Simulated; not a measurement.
Band-edge transport in monolayers: monolayer PtS2 under several functionals (unnamed code without spin-orbit coupling). The PBE cell:

```cif
data_PtS2
_chemical_formula_sum 'Pt1 S2'
_space_group_name_H-M_alt 'P 1'
_space_group_IT_number 1
_cell_length_a 3.57527
_cell_length_b 3.57527
_cell_length_c 18.79264
_cell_angle_alpha 90.000
_cell_angle_beta 90.000
_cell_angle_gamma 120.000
loop_
_space_group_symop_operation_xyz
  'x, y, z'
loop_
_atom_site_label
_atom_site_type_symbol
_atom_site_fract_x
_atom_site_fract_y
_atom_site_fract_z
_atom_site_occupancy
Pt1 Pt 0.00000 0.00000 0.50000 1
S1 S 0.33333 0.66667 0.56536 1
S2 S 0.66667 0.33333 0.43464 1
```

| Functional | cell relaxed with | band gap | electron conductivity mass | hole conductivity mass |
|---|---|---|---|---|
| PBE | PBE | 1.76 eV | 0.42 mₑ | 1.17 mₑ |
| HSE06 | PBE | 2.58 eV | 0.39 mₑ | 0.93 mₑ |

For the band gap, PBE gives 1.76 eV and HSE06 2.58 eV: PBE lies 32 % below.

Masses are for dilute carriers at 300 K, harmonic means over directions unless an axis is named. Spin-orbit coupling is left out; with a heavy element such as Pt it can change the hole masses.

Model free-standing layer, not matched to a measured one here: monolayer PtS2.
